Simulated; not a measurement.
Unnamed-code run on ZrSi2 (Cmcm, 6 atoms in the cell): self-consistent single point.

Method of the run: LDA (PW92), PAW files made with PBE (plane waves; the unnamed code).

```
ZrSi2
1.0
    1.82885    -7.38352     0.00000
    1.82885     7.38352     0.00000
    0.00000     0.00000     3.64754
Zr Si
2 4
Cartesian
  1.82885  -5.81954   2.73565
  1.82885   5.81954   0.91188
  1.82885   0.75991   0.91188
  1.82885  -0.75991   2.73565
  1.82885   3.68807   2.73565
  1.82885  -3.68807   0.91188
```

Reference input (self-consistent single point, DFT, LDA (PW92), plane waves, PAW files made with PBE): kpoints.mp_grid.grid = 8 8 7; hamiltonian.xc = lda; hamiltonian.pseudopotentials = {kind: paw} (the program's default PAW files); scf.occupations.method = methfessel_paxton; scf.occupations.width = 0.136 eV. This run's input differs from it in these lines:

Unnamed-code input:
```diff
@@ -14,3 +14,3 @@
 kpoints:
-  mp_grid: { grid: [8, 8, 7] }
+  mp_grid: { grid: [6, 6, 6] }
 hamiltonian:
```

Output (repeated stretches shortened):

```
SCF iter   1: F=—  HF=-10594.647465 eV  |F-HF|=—  |Δ(HF+E_count)|=         —  Δρ=3.09e-2  dr2=2.96e0  ethr=3.10e-3  ⟨swp⟩=6.2  Hψ=6868  notcnv=0
all-band conjugate gradients solve this SCF's bands
preconditioner: auto → Kerker (q_TF=auto, 2.348 Å⁻¹)
SCF iter   2: F=—  HF=-10594.283552 eV  |F-HF|=—  |Δ(HF+E_count)|=   3.64e-1  S|Δr|=    0.00e0  Δρ=1.83e-2  dr2=9.93e-1  ethr=3.10e-3  ⟨swp⟩=1.8  Hψ=1863  notcnv=0  defer=15
   [... lines left out ...]
SCF iter   5: F=—  HF=-10594.081092 eV  |F-HF|=—  |Δ(HF+E_count)|=   2.50e-4  S|Δr|=    0.00e0  Δρ=1.91e-4  dr2=5.86e-5  ethr=3.38e-6  ⟨swp⟩=2.3  Hψ=1945  notcnv=0  defer=48
SCF iter   6: F=—  HF=-10594.081082 eV  |F-HF|=—  |Δ(HF+E_count)|=   1.05e-5  S|Δr|=    0.00e0  Δρ=2.58e-5  dr2=6.16e-7  ethr=1.46e-7  ⟨swp⟩=2.0  Hψ=1968  notcnv=0  defer=48
SCF iter   7: F=-10594.081081 eV  HF=-10594.081081 eV  |F-HF|=1.20e-8  |Δ(HF+E_count)|=   1.63e-7  S|Δr|=    0.00e0  Δρ=4.21e-6  dr2=2.08e-8  ethr=2.50e-10  ⟨swp⟩=9.7  Hψ=6675  notcnv=0
SCF 1 converged in 7 iterations: F = -10594.081081 eV  dr2 = 2.08e-8
Stability not checked (fill_not_monotonic)
Free energy (F): -10594.081081 eV
Internal energy: -10594.079436 eV  (E = F + TS)
E sigma→0 (E₀):  -10594.080670 eV
Entropy (-TS):   -0.001645 eV (-0.274 meV/atom)
Fermi energy:    12.684929 eV
--- Forces (eV/Å), atoms counted from 1 ---
  atom   1  Zr     0.00000000    -0.10154985     0.00000000
  atom   2  Zr     0.00000000     0.10154985     0.00000000
  atom   3  Si     0.00000000     0.22697751     0.00000000
  atom   4  Si     0.00000000    -0.22697751     0.00000000
  atom   5  Si     0.00000000     0.03313898     0.00000000
  atom   6  Si     0.00000000    -0.03313898     0.00000000
--- Stress (GPa, compression-positive) ---
       -1.921255       0.000000       0.000000
        0.000000      -3.315968       0.000000
        0.000000       0.000000      -2.536124
  P = ⅓ Tr σ = -2.5911 GPa (-25.911 kbar)
  The stress holds the Pulay correction. Without it, at fixed plane waves, as pw.x and ABINIT print it: P = -2.5993 GPa
```

The run converged in 7 iterations. Against the reference run the free energy goes up by 1.8 meV/atom, the pressure goes from -2.70 to -2.59 GPa and the largest force goes from 0.210 to 0.227 eV/Å.

The starting cell comes from a database of computed structures (which also holds hypothetical and non-ambient phases and stackings), without a prior relaxation at this level. Its lattice was rescaled by a random factor within 2.5 % of one. The unnamed code's pressure includes its estimate of the finite-basis (Pulay) stress.
